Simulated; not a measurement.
**Sn interstitial in orthorhombic SnSe**

The numbers are results of PBE-D3(BJ), PAW (plane waves to 420 eV), not measurements. Cell and caveats: 72-site cell; 2×2×2 shifted k-points; start: void with 3Se2Sn nearest; host gap 0.42 eV; charged states image-corrected; no spin–orbit coupling; energies good to tenths of an eV; flagged in the runs: a host whose relaxation on this sampling wasn't shown to rest, a strain field that reaches the edge of the cell.

Neighbours after relaxation at charge +2, in Å: of the Sn atom: Se 2.71, Se 2.74, Se 2.74, Sn 2.91, Sn 2.96.

No formation energy is given, as the only charge state with a result (+2) is not settled in this cell. Chemical limits of the host: Se-rich (Δμ(Sn) = -0.92 eV; only phases computed here count, gases as isolated molecules at 0 K); Sn-rich (Δμ(Sn) = 0.00 eV; only phases computed here count, gases as isolated molecules at 0 K). Reference phases: Sn: beta tin.

The name describes the start; the neighbours show where the atoms ended.

```tsv
charge	moment (μB)	largest move off a lattice site (Å)	image correction with alignment (eV)
+2†	not spin-polarised	1.03	0.55
```

† Not settled in this cell, so no level is given: charge +2: carriers not clearly localised.

No other site or start that was run ended lower by more than 0.1 eV.

No usable result was obtained for charge +1, 0.

Flagged in the runs: a host whose relaxation on this sampling wasn't shown to rest, a strain field that reaches the edge of the cell.
